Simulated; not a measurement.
Band offset of GaAs/Al0.75Ga0.25As (0001) on GaAs by the potential line-up, from a (0001) superlattice of 6 layers of GaAs and 6 of Al0.75Ga0.25As (both in the wurtzite type), in-plane lattice that of GaAs; the cell holds Ga30As48Al18 (GaAs held in this type, which need not be the stable form; the alloy is one fixed pattern in a 16-atom cell, repeated, and so ordered). Offsets are the edge of Al0.75Ga0.25As less that of GaAs.

Values marked by level come from PBE (plane waves to 420 eV, PAW); HSE06 (plane waves to 420 eV, PAW). Geometries and values that name no level are of the first. Spin–orbit coupling is left out; PBE gaps are too small against experiment. Its k-point mesh 5×5×1, Fermi–Dirac width 0.01 eV. HSE06 ran on meshes of its own (6×6×3, 3×3×3); its edges and gaps are taken over the mesh and over extra points off it, mostly where PBE has its edges.

```
quantity (eV)                                         GaAs  Al0.75Ga0.25As
---------------------------------------------------  -----  --------------
valence edge over the bulk's mean potential (HSE06)  1.294           0.846
conduction edge over the same (HSE06)                2.304           2.751
```

In the superlattice the mean electrostatic potential energy in Al0.75Ga0.25As lies +0.098 eV against that in GaAs (PBE).

Question: Work out the offsets and the type of alignment.

Answer: Valence: 0.846 − (1.294) + (+0.098) = -0.350 eV. Conduction: 2.751 − (2.304) + (+0.098) = +0.545 eV. The junction is type I (straddling).
